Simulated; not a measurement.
Cs with two functionals

Start from Cs in the bcc (W type) structure (space group Im-3m, No. 229; a = 6.157 Å).

(Cell as relaxed with PBE.)

Levels (PAW): PBE (420 eV, no spin-orbit coupling); r2SCAN (500 eV, without spin-orbit coupling).

Each level relaxes its own structure.

| quantity | PBE | r2SCAN |
|---|---|---|
| volume per atom | 116.70 Å³ | ___ |
| lattice parameter a | 6.157 Å | ___ |
| band gap | zero | ___ |

### Question
Given the PBE results, estimate those of r2SCAN.

### Answer

- volume per atom, r2SCAN: 123.55 Å³
- lattice parameter a, r2SCAN: 6.275 Å
- band gap, r2SCAN: zero

PBE's volume per atom lies 6.85 Å³ below r2SCAN's (5.5 %); PBE's lattice parameter a lies 0.118 Å below r2SCAN's (1.9 %); the two agree on the band gap. Neither level is exact; r2SCAN is the comparison here, not a measurement.

Whether these cells are dynamically stable was not tested. All final runs are without spin polarisation.
